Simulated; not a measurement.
Consider a periodic stack without vacuum, fcc Al (0 0 1) on germanium (0 0 1) (film strained to the substrate, faces as cut): substrate slab Ge12, film Al12, surface cells [[1, 0], [1, 1]] and [[0, -1], [2, 1]], film strained by +0.8 and +0.8 %, faces Ge/Ge and Al/Al as cut (like faces can put a slab off its formula). Its start:

```yaml
crystal:
  lattice:
    - [4.07294, 0.00000, -0.03882]
    - [0.00000, 4.07294, -0.01270]
    - [-1.31255, -1.11468, 29.67237]
  atoms:
    - { symbol: Ge, position: [0.90674, 0.01988, 0.08056] }
    - { symbol: Ge, position: [0.38509, 0.00696, 0.03009] }
    - { symbol: Ge, position: [0.50476, 0.54652, 0.17663] }
    - { symbol: Ge, position: [0.97883, 0.53382, 0.12799] }
    - { symbol: Ge, position: [0.07250, 0.06383, 0.27350] }
    - { symbol: Ge, position: [0.55253, 0.05972, 0.22486] }
    - { symbol: Ge, position: [0.59587, 0.57227, 0.37061] }
    - { symbol: Ge, position: [0.07981, 0.57626, 0.32202] }
    - { symbol: Ge, position: [0.11350, 0.12765, 0.46718] }
    - { symbol: Ge, position: [0.59799, 0.08711, 0.41894] }
    - { symbol: Ge, position: [0.64054, 0.80370, 0.56494] }
    - { symbol: Ge, position: [0.12479, 0.65118, 0.51596] }
    - { symbol: Al, position: [0.17436, 0.41426, 0.69303] }
    - { symbol: Al, position: [0.67988, 0.90234, 0.69681] }
    - { symbol: Al, position: [0.65453, 0.35233, 0.62162] }
    - { symbol: Al, position: [0.15873, 0.88662, 0.62991] }
    - { symbol: Al, position: [0.22752, 0.45366, 0.83200] }
    - { symbol: Al, position: [0.73701, 0.94663, 0.82856] }
    - { symbol: Al, position: [0.70020, 0.42314, 0.76191] }
    - { symbol: Al, position: [0.20682, 0.93341, 0.76306] }
    - { symbol: Al, position: [0.31679, 0.49146, 0.97607] }
    - { symbol: Al, position: [0.82439, 0.98804, 0.96182] }
    - { symbol: Al, position: [0.76529, 0.47033, 0.89913] }
    - { symbol: Al, position: [0.28508, 0.97244, 0.89707] }
```

The start was prepared with a machine-learned potential, and the result is one local minimum, with the in-plane cell held and forces under 0.04 eV/Å; the film can end far from its bulk form.

Calculation: PBE (plane waves to 420 eV, PAW). Scalar-relativistic, without spin–orbit coupling; the runs are not spin-polarised; PBE gaps are too small against experiment. Its k-point mesh 8×8×1, Fermi–Dirac width 0.05 eV.

Task: Predict the relaxed interface.

Result: The interface area is 16.6 Å² and the period is 29.85 Å. The gaps between the outermost planes at the two interfaces is 1.71 and 1.71 Å. The Al–Ge contacts across the interfaces within 1.22 times the sum of covalent radii is 8, mean 2.72 Å.
